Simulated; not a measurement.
**Short convergence ladders for Tc3Ir (P3m1, 8 atoms in the cell)**

```
Tc3Ir
1.0
    5.47924     0.00000     0.00000
   -2.73962     4.74516     0.00000
    0.00000     0.00000     4.32898
Tc Ir
6 2
Cartesian
  4.16168   0.76070   3.24674
 -1.42205   3.98447   1.08225
  1.42206   3.98447   1.08225
  1.31757   0.76070   3.24674
  2.73962   3.22377   3.24674
  0.00000   1.52139   1.08225
  2.73962   1.58172   1.13225
  0.00000   3.16344   3.24674
```

Base method: PBEsol, default PAW files made with PBE (plane waves).

Base settings: basis.ecutwfc = 36.7 Ry; kpoints.mp_grid.grid = 3 3 3; hamiltonian.xc = pbesol; hamiltonian.pseudopotentials = {kind: paw} (the program's default PAW files); scf.occupations.method = fermi_dirac; scf.occupations.width = 0.0073 Ry.

The count of work is k-points × plane waves × bands × iterations; it is no time. Core times come from one kind of shared machine, to one figure; runs under 30 s give none.

**The cutoff for other potential files**

Level: DFT, PBEsol, plane waves, harder PAW files (source: dft) made with PBE.

In this ladder: hamiltonian.pseudopotentials = {kind: paw, source: dft}.

The second cell is the first with its lattice scaled by 0.98.

The mesh stays at the base's, so the ladder's end is converged at best in this setting alone.

The first pressure column holds the program's estimate of the finite-basis (Pulay) stress, which hides part of the cutoff error; the other is without it.

Only quantities that move along the ladder and can be compared are tabulated.

| basis.ecutwfc | free energy less the last step's (meV/atom) | energy of the compressed cell less the first (meV/atom) | pressure (GPa) | pressure without the Pulay estimate (GPa) | largest difference of a force vector from the last step's (eV/Å) | count of work / last |
|---|---|---|---|---|---|---|
| 20.6 Ry | 16669.88 | -44.40 | -19.84 | -1045.81 | 0.596 | 0.099 |
| 25 Ry | 2504.13 | 121.58 | -4.71 | -213.45 | 0.186 | 0.13 |
| 32 Ry | 97.77 | 49.95 | -1.77 | -13.46 | 0.007 | 0.21 |
| 38.6 Ry | 3.66 | 49.05 | -1.78 | -2.23 | 0.000 | 0.25 |
| 45.6 Ry | 1.47 | 49.05 | -1.78 | -1.79 | 0.001 | 0.32 |
| 54.8 Ry | 1.07 | 49.04 | -1.78 | -1.81 | 0.000 | 0.42 |
| 68.4 Ry | 0.57 | 49.03 | -1.78 | -1.80 | 0.000 | 0.66 |
| 91.1 Ry | 0.00 | 49.03 | -1.79 | -1.79 | 0.000 | 1.0 |

Coarsest basis.ecutwfc that holds the pressure without the Pulay estimate within 0.1 GPa of the last step, with all finer ones: 45.6 Ry, at 0.32 of the last step's count of work; the step before is off by 0.43 GPa.

Coarsest basis.ecutwfc that holds the energy of the compressed cell less the first within 1 meV/atom of the last step, with all finer ones: 32 Ry, at 0.21 of the last step's count of work; the step before is off by 73 meV/atom.

State of the free energy at the end of the ladder: still drifting one way, by 1.1 meV/atom over the last two steps, so the last step is no safe reference.

The energy difference between the two cells stays within 1 meV/atom of the last step's from 32 Ry on, the total only from 68.4 Ry on: much of the error is common to both cells and cancels.

At the lowest cutoff the pressure without the Pulay estimate lies 1040 GPa under the last step's, the usual sign of Pulay stress in an incomplete plane-wave basis.

**The relaxed cell against the cutoff**

On Tc3Ir (P6_3/mmc, 8 atoms in the cell): atoms on their sites.

In this ladder: relax = cell and atoms.

The mesh stays at the base's, so the ladder's end is converged at best in this setting alone.

Only quantities that move along the ladder and can be compared are tabulated.

| basis.ecutwfc | relaxed volume (Å³/atom) | relaxation steps | core time / last (rough) |
|---|---|---|---|
| 18.4 Ry | 14.373 | 28 | 0.8 |
| 22 Ry | 13.799 | 28 | 0.7 |
| 25.7 Ry | 13.945 | 13 | 0.6 |
| 31.2 Ry | 13.967 | 8 | – |
| 36.7 Ry | 13.966 | 6 | – |
| 44.1 Ry | 13.966 | 6 | – |
| 55.1 Ry | 13.966 | 6 | 0.7 |
| 73.5 Ry | 13.966 | 6 | 1 |

Coarsest basis.ecutwfc that holds the relaxed volume within 0.014 Å³/atom of the last step, with all finer ones: 31.2 Ry; the step before is off by 0.021 Å³/atom.

At the lowest cutoff the cell relaxes to a volume 2.9 % larger than at the highest. The program relaxes on a stress corrected for the finite basis.

On the base run: the starting cell comes from a database of computed structures (which also holds hypothetical and non-ambient phases and stackings), without a prior relaxation at this level. Its lattice was rescaled by up to half a per cent. One atom was moved a little off its site on purpose. Spin polarisation is off. The cutoff lies below the one recommended for these files. Without a gap this mesh is coarse (it stands for a supercell whose shortest vector is 13 Å).

Keys are those of the program.
